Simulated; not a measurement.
Abridged output:

```
Pseudopotential: S, paw, valence charge 6
Pseudopotential: Si, paw, valence charge 4
Pseudopotential: C, paw, valence charge 4
Crystal: 12 atoms, lattice volume = 302.754 Å³
Basis set: ecut = 500 eV, 7691 PW (Γ), exchange–correlation on 192×192×240 points (64 copies of the dense FFT grid, shifted against one another)
Bands: 44, of which v1, the nominal top of the filled ones, is band 32 counted from 1 (31 counted from 0)
Symmetry: 2 space group operations
k-points: 47 of 144 (time reversal used)
Functional: x = r2scan, c = r2scan; τ floored in thin density (d = 2e-4 eV/Å³)
SCF iter   1: F=—  HF=-9420.164007 eV  |F-HF|=—  |Δ(HF+E_count)|=         —  Δρ=5.35e-3  dr2=1.01e-1  dr2_τ=2.72e-1  ethr=1.77e-3  ⟨swp⟩=8.0  Hψ=11276  notcnv=0  defer=30
SCF iter   2: F=—  HF=-9420.287157 eV  |F-HF|=—  |Δ(HF+E_count)|=   1.23e-1  Δρ=3.03e-3  dr2=2.45e-2  dr2_τ=8.16e-4  ethr=1.58e-4  ⟨swp⟩=2.1  Hψ=4302  notcnv=0  defer=209
SCF 1 converged in 9 iterations: F = -9420.280092 eV  dr2 = 2.99e-10
SCF converged after 9 iterations
Free energy (F): -9420.280092 eV
Internal energy: -9420.280092 eV  (E = F + TS)
E sigma→0 (E₀):  -9420.280092 eV
Fermi energy:    3.620651 eV
--- Forces (eV/Å), atoms counted from 1 ---
  atom   1  S     -0.00228677    -0.00017846    -0.00207370
  atom   2  S      0.00381900     0.00311915    -0.00212180
  atom   3  S     -0.00381900     0.00311915     0.00212180
  atom   4  S      0.00228677    -0.00017846     0.00207370
  atom   5  S      0.00149382    -0.00336050    -0.00140752
  atom   6  S     -0.00004303     0.00068727    -0.00022608
  atom   7  S     -0.00149382    -0.00336050     0.00140752
  atom   8  S      0.00004303     0.00068727     0.00022608
  atom   9  Si     0.00123564     0.00118638    -0.00297136
  atom  10  Si    -0.00123564     0.00118638     0.00297136
  atom  11  Si     0.00000000     0.00038246    -0.00000000
  atom  12  C      0.00000000    -0.00330275    -0.00000000
--- Stress (GPa, compression-positive) ---
       -0.000572      -0.000000      -0.004290
       -0.000000       0.009668      -0.000000
       -0.004293      -0.000000       0.008896
  P = ⅓ Tr σ = 0.0060 GPa (0.060 kbar)
```

**Question.** What was computed, and what are the main results?

**Answer.** Si3CS8, 12 atoms in the cell, with DFT with r2SCAN, PAW potentials and a 500 eV plane-wave cutoff, without spin-orbit coupling. The last SCF converged to F = -9420.280092 eV, or -785.0233 eV per atom, at a pressure of 0.01 GPa. The total energy compares only with runs of the same code, potentials and settings.

These are small ordered cells, not random alloys; other orderings at the same x differ. Stability against distortions was not tested. The cell was made from SiS2 by this change: x(C) = 0.25, 12 atoms, C2. No dispersion term is included, though the crystal is made of layers, chains or molecules, so its spacings can come out too wide.
